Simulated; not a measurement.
Band offsets of ZnSe less ZnS at a (001) junction, both in the zinc blende type on the lattice of ZnS strained by -1 %, plain interfaces, from a 6/6 superlattice relaxed at PBE. Every level ran on that geometry; hybrids on coarser meshes.

Methods: PBE (plane waves to 420 eV, PAW); r2SCAN (plane waves to 500 eV, PAW); HSE06 (plane waves to 420 eV, PAW); HSE06 with spin-orbit coupling (plane waves to 420 eV, PAW). Geometries and values that name no level are of the first. Values not marked SOC have no spin–orbit coupling; PBE gaps are too small against experiment. Its k-point mesh 6×6×1, Fermi–Dirac width 0.01 eV. HSE06 ran on meshes of its own (5×5×4, 5×5×1, 5×5×3); its edges and gaps are taken over the mesh and over extra points off it, mostly where PBE has its edges.

```csv
level,valence offset (eV),conduction offset (eV),alignment
PBE,+0.68,-0.22,type I
r2SCAN,+0.70,-0.18,type I
"HSE06 edges, PBE line-up",…,…,…
HSE06,…,…,–
HSE06+SOC,…,…,…
```

Question: Some entries are withheld; supply them.

Answer: 
- HSE06 edges, PBE line-up, valence offset (eV): +0.78
- HSE06 edges, PBE line-up, conduction offset (eV): -0.22
- HSE06 edges, PBE line-up, alignment: type I
- HSE06, valence offset (eV): +0.81
- HSE06, conduction offset (eV): -0.19
- HSE06+SOC, valence offset (eV): +0.93
- HSE06+SOC, conduction offset (eV): -0.19
- HSE06+SOC, alignment: type I

Against the last row, PBE's valence offset differs by -0.25 eV and its conduction offset by -0.03 eV (PBE less that row).
